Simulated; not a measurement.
An input (r2SCAN (plane waves to 500 eV, PAW, without spin-orbit coupling)):

Input:
```yaml
crystal:
  lattice:
    - [3.2929219005, 0, 0]
    - [-1.6464609502, 2.8517540185, 0]
    - [0, 0, 7.0972821324]
  atoms:
    - { symbol: Cd, position: [0.3333333333, 0.6666666667, 1.0321081199] }
    - { symbol: Cd, position: [0.6666666667, 0.3333333333, 0.5321081199] }
    - { symbol: S, position: [0.3333333333, 0.6666666667, 0.3426918801] }
    - { symbol: S, position: [0.6666666667, 0.3333333333, 0.8426918801] }
basis: { ecutwfc: 500, ecutrho_ratio: 4, xc_grid: 4, fft_grid_basis: typed }
kpoints: { mp_grid: { grid: [9, 9, 5] } }
hamiltonian:
  xc: r2scan
  dispersion: none
  pseudopotentials: { kind: paw }
scf: { occupations: { method: fermi_dirac, width: 0.05 }, convergence: { dr2_threshold: 0.0000000004 } }
output: { forces: true, stress: true }
checkpoint: { write: state.ck, write_every: 1000 }
```

**Question.** Which set-up lines will the program print for symmetry, k-points, plane waves at Γ and bands?

**Answer.** Space group P63mc (ITA 186) with 12 operations, k-points 36 of 405, 1693 plane waves at Γ, 30 bands.

**Question.** And the final pressure?

**Answer.** 49.33 GPa (compression positive).

Some levels are single points on a geometry relaxed with another level. Relaxations keep the symmetry of their start, so a distortion to a lower symmetry or another phase is not found. So far from ambient conditions the real material may have changed phase.
